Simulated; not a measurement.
Input and output of a relaxation of cell and atoms for ZnTe (F-43m, 2 atoms in the cell).

Level of theory: LDA (PW92), harder PAW files (source: dft) made with PBE (plane waves).

```yaml
crystal:
  lattice:
    - [0.00000, 3.08464, 3.08464]
    - [3.08464, 0.00000, 3.08464]
    - [3.08464, 3.08464, 0.00000]
  atoms:
    - { symbol: Zn, position: [0.50000, 0.50000, 0.50000] }
    - { symbol: Te, position: [0.25000, 0.25000, 0.25000] }
```

Reference input (self-consistent single point, DFT, PBE, plane waves, harder PAW files (source: dft)): basis.ecutwfc = 660 eV; kpoints.mp_grid.grid = 9 9 9; hamiltonian.xc = pbe; hamiltonian.pseudopotentials = {kind: paw, source: dft}; scf.occupations.method = fixed. This run's input differs from it in these lines:

Input:
```diff
@@ -14,3 +14,3 @@
 hamiltonian:
-  xc: pbe
+  xc: lda
   pseudopotentials:
@@ -21,2 +21,4 @@
     method: fixed
+relax:
+  cell: {}
 output:
```

Log, with long lists cut:

```
   [... SCF lines of the steps left out ...]
relax step   1: F+E_penalty+E_count = -14240.59101306 eV  Δ(F+E_penalty+E_count) = +0.000e0 eV  max|allowed force component| = 2.961e-16 eV/Å  Δτ_max = 0.0000 Å  P = -3.894 GPa  Ω = 58.701 Å³  (7 SCF iters, dr2 threshold 1.00e-7 eV, accepted)
relax step   2: F+E_penalty+E_count = -14240.64898240 eV  Δ(F+E_penalty+E_count) = -5.797e-2 eV  max|allowed force component| = 1.156e-16 eV/Å  Δτ_max = 0.0000 Å  P = +1.482 GPa  Ω = 52.539 Å³  energy of the carried Pulay correction = +4.821e-4 eV  [...]
   [... lines left out ...]
relax step   4: F+E_penalty+E_count = -14240.65492118 eV  Δ(F+E_penalty+E_count) = -1.785e-4 eV  max|allowed force component| = 1.388e-16 eV/Å  Δτ_max = 0.0000 Å  P = -0.010 GPa  Ω = 53.889 Å³  energy of the carried Pulay correction = +3.720e-4 eV  [...]
relax step   5: F+E_penalty+E_count = -14240.65462975 eV  Δ(F+E_penalty+E_count) = +2.914e-4 eV  max|allowed force component| = 1.342e-16 eV/Å  Δτ_max = 0.0000 Å  P = -0.014 GPa  Ω = 53.889 Å³  stress off target by 1.41e-2 GPa  SCF on the basis [...]
basis re-selected at this cell: Δ(F+E_penalty+E_count) = +2.914e-4 eV, ΔP = -0.004 GPa vs the last step
the relaxation is at rest under the 24 symmetry operations that the run kept from its start: a minimum is not shown …
Free energy (F): -14240.654630 eV
Internal energy: -14240.654630 eV  (E = F + TS)
E sigma→0 (E₀):  -14240.654630 eV
Fermi energy:    8.635915 eV
--- Forces (eV/Å), atoms counted from 1 ---
  atom   1  Zn    -0.00000000     0.00000000     0.00000000
  atom   2  Te     0.00000000    -0.00000000    -0.00000000
   [... lines left out ...]
to start a new deck from the relaxed geometry:
  cell:  # Å, volume = 53.8889 Å³
    - [1.4458118143341239e-33, 2.997940587519303, 2.997940587519303]
    - [2.997940587519303, 1.4897593981178482e-32, 2.997940587519303]
    - [2.997940587519303, 2.997940587519303, 1.712045003052918e-32]
  atoms:
    - { symbol: Zn, position: [0.5, 0.5, 0.5] }
    - { symbol: Te, position: [0.25, 0.25, 0.25] }
```

The run converged. 

Summary of the result:
| Property | Result |
|---|---|
| Free energy E − TS (on the zero of these files) | -14240.6546 eV |
| Top of the valence band (on the code's own zero) | 8.64 eV |
| Gap on the k-point mesh | 1.27 eV |
| Pressure | -0.01 GPa |
| Final cell | a = b = c = 4.2397 Å, α = β = γ = 60.00° |
| Final volume per atom | 26.94 Å³ |
| Relaxation steps | 5 |

The starting cell comes from a database of computed structures (which also holds hypothetical and non-ambient phases and stackings), without a prior relaxation at this level. Its lattice was rescaled by a random factor within 2.5 % of one. Spin-orbit coupling is off. The relaxation keeps the symmetry of its start, so its end need not be a minimum. The program's pressure includes its estimate of the finite-basis (Pulay) stress.

Cost on one core of a shared machine: roughly 40 s.
